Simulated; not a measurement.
**Band offsets of CuBr against MgSe**

Offsets in eV, CuBr less MgSe, by the potential line-up in superlattices of n layers of MgSe and m of CuBr; unequal periods and cells without a usable line-up are left out; lattices are PBE's; HSE06 edges stand on the PBE line-up; where a layer carries a field, the mean of both interfaces. Materials are held in the type named, stable or not.

Level of theory: PBE (plane waves to 420 eV, PAW). No spin–orbit coupling; PBE gaps are too small against experiment.

| type and plane | in-plane lattice | n/m | interfaces | ΔEv PBE | ΔEc PBE | ΔEv HSE06 | ΔEc HSE06 |
|---|---|---|---|---|---|---|---|
| (1) zinc blende (110) | CuBr | 7/7 | plain | +1.23 | – | – | – |
| (2) zinc blende (110) | Ge | 7/7 | plain | … | – | – | – |
| (3) zinc blende (110) | MgSe | 7/7 | plain | +1.44 | – | – | – |

Q: Some entries are withheld; supply them.

A: 
- (2) zinc blende (110), ΔEv PBE: +1.28
